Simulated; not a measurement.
Unnamed-code run on CsCu₂Cl₃ (Cmcm, 12 atoms in the cell): self-consistent single point.

Level of theory: HSE06 (plane waves, PAW; the unnamed code).

```xyz
12
Lattice="4.9275 -6.1838 0.0000 4.9275 6.1838 0.0000 0.0000 0.0000 5.3655" Properties=species:S:1:pos:R:3 pbc="T T T"
Cs     4.9275    -2.3482     4.0242
Cs     4.9275     2.3482     1.3414
Cu     8.2021     0.0000     0.0000
Cu     1.6529     0.0000     0.0000
Cu     1.6529     0.0000     2.6828
Cu     8.2021     0.0000     2.6828
Cl     4.9275     4.8894     4.0242
Cl     4.9275    -4.8894     1.3414
Cl     7.0959     1.5024     4.0242
Cl     2.7590    -1.5024     1.3414
Cl     7.0959    -1.5024     1.3414
Cl     2.7590     1.5024     4.0242
```

Reference input (self-consistent single point, DFT, HSE06, plane waves, default PAW files): basis.ecutwfc = 420 eV; kpoints.mp_grid.grid = 2 2 3; hamiltonian.xc = hse06; hamiltonian.pseudopotentials = {kind: paw}, with the files named one by one; scf.occupations.method = fixed. This run's input differs from it in these lines:

```diff
@@ -34,2 +34,4 @@
     method: fixed
+  exx:
+    singularity: none
 output:
```

Log, with long lists cut:

```
   [... inner SCF lines left out ...]
SCF 1 stopped early in 4 iterations: F = -44330.742982 eV  dr2 = 9.14e-5
Functional: x = pbe(κ = 0.804, μ = 0.2195149727645171) + 0.25 (exact − pbe) at short range (hse, ω = 0.20786987370883472 Å⁻¹), c = pbe(β = 0.06672455060314922); HSE06 as pw.x's `hse` composes it (authors' and Libxc's form: `xc: wpbeh`)
Exchange kernel: α = 0.2500, screened, ω = 0.2079 Å⁻¹ (finite q→0 limit …
   [... lines left out ...]
hybrid outer 2: dexx = +2.852e-6 eV, tail = 2.35e-7 eV, Δε = 1.17e-2 eV (about 4.37e-4 eV left of the loop's levels), ΔF = 7.98e-3 eV/Å (tail 1.44e-3)
Exchange kernel: α = 0.2500, screened, ω = 0.2079 Å⁻¹ (finite q→0 limit …
SCF 4 converged in 2 iterations: F = -44342.467491 eV  dr2 = 6.70e-10
hybrid outer 3: dexx = +4.069e-9 eV, tail = 1.64e-9 eV, Δε = 2.17e-4 eV (about 3.19e-5 eV left of the loop's levels), ΔF = 9.13e-5 eV/Å (tail 1.49e-4)
solve of the band table under the exchange operator …
the search or the solves at the SCF's close seem to have found levels that the self-consistency loop had missed (the run counts 3) …
hybrid SCF converged: 3 outer / 15 inner (+4 warm-up), last move |dexx| = 4.07e-9 eV, tail = 1.64e-9 eV
   [... lines left out ...]
Free energy (F): -44342.467491 eV
Fermi energy:    3.781958 eV
   [... lines left out ...]
  atom  12  Cl    -0.04078311    -0.08960104     0.00000000
--- Stress (GPa, compression-positive) ---
        0.016417       0.000000       0.000000
        0.000000       0.064243       0.000000
        0.000000       0.000000       0.306664
  P = ⅓ Tr σ = 0.1291 GPa (1.291 kbar)
  The stress holds the Pulay correction. Without it, at fixed plane waves, as pw.x and ABINIT print it: P = 0.0558 GPa
```

The run converged, with 19 iterations in all over 4 SCF loops. Against the reference run the pressure stays at 0.13 GPa, the largest force stays at 0.108 eV/Å and the gap on the mesh stays at 3.582 eV.

The starting cell comes from a database of computed structures (which also holds hypothetical and non-ambient phases and stackings), without a prior relaxation at this level. Its lattice was rescaled by a random factor within 2.5 % of one. The unnamed code's pressure includes its estimate of the finite-basis (Pulay) stress.

Cost on one core of a shared machine: roughly 4 min.

Keys are those of the unnamed code.
